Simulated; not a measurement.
## TiN: response to strain

The parent structure is TiN in the rock salt structure (space group Fm-3m, No. 225; a = 4.2474 Å; relaxed with 0.1 eV smearing). Axes: x, y, z lie along the cube axes.

Strains are applied to the cell and any free atomic positions relax; under biaxial strain the out-of-plane vector relaxes too.

Calculations: plane-wave PAW DFT at the PBE level (unnamed code 420 eV), no SOC, earlier PAW set.

Candidates:
(a) biaxial strain −4.88 %, plane normal [001], relaxed out of plane
(b) strain tensor (xx, yy, zz, yz, xz, xy) = (−0.76, −0.70, +2.36, +0.79, +0.10, +1.10) %
(c) biaxial strain +2.30 %, plane normal [001], relaxed out of plane
(d) isotropic strain −0.54 %

Notes on the quantities. energy relative to the base: free energy F.

Order them by energy relative to the base, lowest first.

(d) isotropic strain −0.54 % (+2.2 meV/atom), (b) strain tensor (xx, yy, zz, yz, xz, xy) = (−0.76, −0.70, +2.36, +0.79, +0.10, +1.10) % (+12 meV/atom), (c) biaxial strain +2.30 %, plane normal [001], relaxed out of plane (+19 meV/atom), (a) biaxial strain −4.88 %, plane normal [001], relaxed out of plane (+112 meV/atom)

Stability against distortions was not tested. The final runs are not spin-polarised. An odd electron count without spin: TiN.
